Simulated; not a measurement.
(AlP)4/(GaAs)5 zinc blende (111) superlattice on AlP, space group P3m1.

The geometry comes from a PBE relaxation.

```xyz
18
Lattice="3.8949 0.0000 0.0000 -1.9475 3.3731 0.0000 0.0000 0.0000 29.5949" Properties=species:S:1:pos:R:3 pbc="T T T"
Al     0.0000     0.0000    -0.0121
P      0.0000     0.0000     2.3747
Al     0.0000     2.2487     3.1671
P      0.0000     2.2487     5.5543
Al     1.9475     1.1244     6.3476
P      1.9475     1.1244     8.7349
Al     0.0000     0.0000     9.5257
P      0.0000     0.0000    11.9096
Ga     0.0000     2.2487    12.7055
As     0.0000     2.2487    15.1834
Ga     1.9475     1.1244    16.0835
As     1.9475     1.1244    18.5576
Ga     0.0000     0.0000    19.4598
As     0.0000     0.0000    21.9344
Ga     0.0000     2.2487    22.8368
As     0.0000     2.2487    25.3103
Ga     1.9475     1.1244    26.2117
As     1.9475     1.1244    28.6855
```

Level of theory: HSE06 with spin-orbit coupling (plane waves to 420 eV, PAW).  Its k-point mesh 6×6×1, Fermi–Dirac width 0.01 eV. HSE06 ran on meshes of its own (6×6×1); its edges and gaps are taken over the mesh and over extra points off it, mostly where PBE has its edges.

Q: List the levels next to the gap at (0.500, 0.000, 0.000) of this cell's own (folded) zone, from the top of the valence band (the table ends after a fixed count of bands, which can cut a degenerate set).

A: 
```tsv
band	E − E_v (eV)
v8	-2.148
v7	-2.148
v6	-2.001
v5	-2.001
v4	-1.775
v3	-1.775
v2	-1.502
v1	-1.502
c1	1.229
c2	1.229
c3	1.715
c4	1.715
c5	1.801
c6	1.801
c7	1.851
c8	1.851
```
